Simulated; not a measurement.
**A computed series for GaAs: response to strain**

Consider GaAs in the zinc blende structure (space group F-43m, No. 216; a = 5.667 Å).

Strains are applied to the cell and any free atomic positions relax.

Level of theory: r2SCAN, without spin-orbit coupling.

Candidates:
(a) isotropic strain −0.50 %
(b) isotropic strain −2.50 %
(c) isotropic strain −1.00 %
(d) isotropic strain −3.00 %

Notes on the quantities. energy relative to the base: free energy F.

**Question.** Order them by energy relative to the base, highest first.

**Answer.** (d) isotropic strain −3.00 % (+46 meV/atom), (b) isotropic strain −2.50 % (+32 meV/atom), (c) isotropic strain −1.00 % (+4.8 meV/atom), (a) isotropic strain −0.50 % (+1.2 meV/atom)

Whether these cells are dynamically stable was not tested.
